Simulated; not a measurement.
A (11,11) silicon nanotube, off equilibrium:

```
CELL_PARAMETERS angstrom
     35.00000     0.00000     0.00000
      0.00000    35.00000     0.00000
      0.00000     0.00000     3.87000
ATOMIC_POSITIONS crystal
  Si 0.82751 0.53127 0.50000
  Si 0.83540 0.56464 0.00000
  Si 0.80543 0.62228 0.00000
  Si 0.80360 0.65652 0.50000
  Si 0.75861 0.70337 0.50000
  Si 0.74721 0.73571 0.00000
  Si 0.69084 0.76800 0.00000
  Si 0.67079 0.79581 0.50000
  Si 0.60761 0.81091 0.50000
  Si 0.58053 0.83194 0.00000
  Si 0.51565 0.82863 0.00000
  Si 0.48375 0.84119 0.50000
  Si 0.42244 0.81973 0.50000
  Si 0.38828 0.82279 0.00000
  Si 0.33550 0.78492 0.00000
  Si 0.30187 0.77824 0.50000
  Si 0.26189 0.72704 0.50000
  Si 0.23151 0.71115 0.00000
  Si 0.20757 0.65076 0.00000
  Si 0.18290 0.62695 0.50000
  Si 0.17694 0.56226 0.50000
  Si 0.15997 0.53247 0.00000
  Si 0.17249 0.46873 0.00000
  Si 0.16460 0.43536 0.50000
  Si 0.19457 0.37772 0.50000
  Si 0.19640 0.34348 0.00000
  Si 0.24139 0.29663 0.00000
  Si 0.25279 0.26429 0.50000
  Si 0.30916 0.23200 0.50000
  Si 0.32921 0.20419 0.00000
  Si 0.39239 0.18909 0.00000
  Si 0.41947 0.16806 0.50000
  Si 0.48435 0.17137 0.50000
  Si 0.51625 0.15881 0.00000
  Si 0.57756 0.18027 0.00000
  Si 0.61172 0.17721 0.50000
  Si 0.66450 0.21508 0.50000
  Si 0.69813 0.22176 0.00000
  Si 0.73811 0.27296 0.00000
  Si 0.76849 0.28885 0.50000
  Si 0.79243 0.34924 0.50000
  Si 0.81710 0.37305 0.00000
  Si 0.82306 0.43774 0.00000
  Si 0.84003 0.46753 0.50000
```

Method: PBE (plane waves to 420 eV, PAW). Mesh 1×1×18. No spin polarisation. Isolated but for its images some 11 Å away. A hypothetical model, rolled from the flat sheet. Fermi–Dirac width 0.05 eV.

Task: What forces act on the atoms (eV/Å, in the order given)?

Result: 
```
atom      Fx      Fy     Fz
----  ------  ------  -----
Si1   -0.053  -0.001  0.000
Si2    0.062   0.008  0.000
Si3   -0.051  -0.016  0.000
Si4    0.057   0.025  0.000
Si5   -0.044  -0.030  0.000
Si6    0.048   0.040  0.000
Si7   -0.034  -0.041  0.000
Si8    0.034   0.052  0.000
Si9   -0.021  -0.049  0.000
Si10   0.018   0.060  0.000
Si11  -0.006  -0.053  0.000
Si12   0.001   0.062  0.000
Si13   0.009  -0.053  0.000
Si14  -0.017   0.060  0.000
Si15   0.023  -0.048  0.000
Si16  -0.033   0.053  0.000
Si17   0.036  -0.040  0.000
Si18  -0.047   0.041  0.000
Si19   0.046  -0.028  0.000
Si20  -0.056   0.026  0.000
Si21   0.052  -0.014  0.000
Si22  -0.062   0.010  0.000
Si23   0.053   0.001  0.000
Si24  -0.062  -0.008  0.000
Si25   0.051   0.016  0.000
Si26  -0.057  -0.025  0.000
Si27   0.044   0.030  0.000
Si28  -0.048  -0.040  0.000
Si29   0.034   0.041  0.000
Si30  -0.034  -0.052  0.000
Si31   0.021   0.049  0.000
Si32  -0.018  -0.060  0.000
Si33   0.006   0.053  0.000
Si34  -0.001  -0.062  0.000
Si35  -0.009   0.053  0.000
Si36   0.017  -0.060  0.000
Si37  -0.023   0.048  0.000
Si38   0.033  -0.053  0.000
Si39  -0.036   0.040  0.000
Si40   0.047  -0.041  0.000
Si41  -0.046   0.028  0.000
Si42   0.056  -0.026  0.000
Si43  -0.052   0.014  0.000
Si44   0.062  -0.010  0.000
```
